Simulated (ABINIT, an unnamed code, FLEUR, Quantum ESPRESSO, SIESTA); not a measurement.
Code comparison for ZrS2 (P-3m1, 3 atoms in the cell)

Self-consistent single point.

```yaml
crystal:
  lattice:
    - [3.76484, 0.00000, 0.00000]
    - [-1.88242, 3.26045, 0.00000]
    - [0.00000, 0.00000, 6.16130]
  atoms:
    - { symbol: Zr, position: [0.00000, 0.00000, 0.00000] }
    - { symbol: S, position: [0.66667, 0.33333, 0.76209] }
    - { symbol: S, position: [0.33333, 0.66667, 0.23791] }
```

Shared settings, as the unnamed code writes them: kpoints.mp_grid.grid = 8 8 5; magnetization.spin_orbit = true; scf.occupations.method = fixed. Potentials and cutoffs stand in the table.

```csv
code,model,pressure (GPa),largest force (eV/Å),gap on the mesh (eV),cutoff
ABINIT,"PBE, spin-orbit coupling, PAW (JTH v2.0 PBE PAW)",-4.35,0.593,1.073,42 Ry
FLEUR,"PBE, all-electron FLAPW (FLEUR), scalar-relativistic valence with spin-orbit coupling in second variation",–,–,1.078,Kmax 4.5 1/bohr
SIESTA,"GGA PBE with spin-orbit coupling, numerical atomic orbitals DZP, PseudoDojo PBE fully relativistic norm-conserving potentials (rewritten from UPF to PSML)",–,0.362,0.888,grid 300 Ry
unnamed code,"PBE with spin-orbit coupling, PAW files",-4.21,0.577,1.075,default
Quantum ESPRESSO,"PBE, spin-orbit coupling, PseudoDojo fully relativistic norm-conserving (PBE) pseudopotentials",-4.14,0.567,1.072,70 Ry
```

A dash marks a value that a program does not give, or that is left out as unsure.

Gaps are read on the mesh.

The spread over the programs that give each value: pressure within 0.21 GPa; largest force within 0.231 eV/Å; gap on the mesh within 0.190 eV.

SIESTA uses small atom-centred bases, whose incompleteness enters pressures, forces and empty levels differently from a plane-wave cutoff. FLEUR treats all electrons, but the usual bases taken here (sphere radii, linearisation, local orbitals, empty states) were not tested for convergence, so the values are no reference for the others. The unnamed code's pressure is given at a fixed set of plane waves, as the other plane-wave codes print theirs. In the gap, SIESTA (by 0.185) lies more than 0.12 eV from the median of the plane-wave programs. In the force vectors, SIESTA (by 0.215) lies more than 0.08 eV/Å from the median of the plane-wave programs.

The starting cell comes from a database of computed structures (which also holds hypothetical and non-ambient phases and stackings), without a prior relaxation at this level. Its lattice was rescaled by a random factor within 2.5 % of one.

Keys are those of the unnamed code.
